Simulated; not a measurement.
Start from Lu in the hcp (Mg type) structure (space group P6_3/mmc, No. 194; a = 3.4451 Å, c = 5.3488 Å).

One thing is altered: a hydrostatic pressure of 7.5 GPa.

Levels (PAW): PBEsol (420 eV, without spin-orbit coupling); r2SCAN (500 eV, no SOC).

The geometry is relaxed with PBEsol.

```
Property          Result
---------------  -------
PBEsol pressure  7.5 GPa
```

With r2SCAN at the same geometry, the pressure rises by 3.5 GPa to 11.0 GPa.

Single points use the geometry relaxed with PBEsol. Their cutoffs differ, which shifts pressures a little. Load acts through the strain it causes; cell and atoms are relaxed under it. Stability against distortions was not tested. Competing high-pressure phases were not computed.
